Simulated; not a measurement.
# A computed series for ZnGeP2: response to strain

Take ZnGeP$_{2}$ in the chalcopyrite structure (space group I-42d, No. 122; a = 5.500 Å, c = 10.845 Å) as the base. Axes: x, y, z lie along a, b, c of the conventional cell.

Strains are applied to the cell and any free atomic positions relax.

All numbers come from PBE, without spin-orbit coupling.

Notes on the quantities. band gap: an upper bound: an edge found on the path is not a true extremum; the base alone; energy relative to the base: free energy F; pressure: mean of the normal stresses, compression positive.

| variant | band gap | energy relative to the base | shortest interatomic distance | pressure |
|---|---|---|---|---|
| base | 1.14 eV | 0 meV/atom | 4.459 bohr | 0.00 GPa |
| uniaxial strain ε_xx = −3.00 % | 1.04 eV | (withheld) | (withheld) | (withheld) |
| uniaxial strain ε_xx = −2.25 % | 1.11 eV | +4.0 meV/atom | 4.427 bohr | 1.77 GPa |
| uniaxial strain ε_xx = −1.50 % | 1.18 eV | +1.8 meV/atom | 4.438 bohr | 1.16 GPa |

Question: Complete the table.

Answer: 
- uniaxial strain ε_xx = −3.00 %, energy relative to the base: +7.1 meV/atom
- uniaxial strain ε_xx = −3.00 %, shortest interatomic distance: 4.418 bohr
- uniaxial strain ε_xx = −3.00 %, pressure: 2.41 GPa

Whether these cells are dynamically stable was not tested.
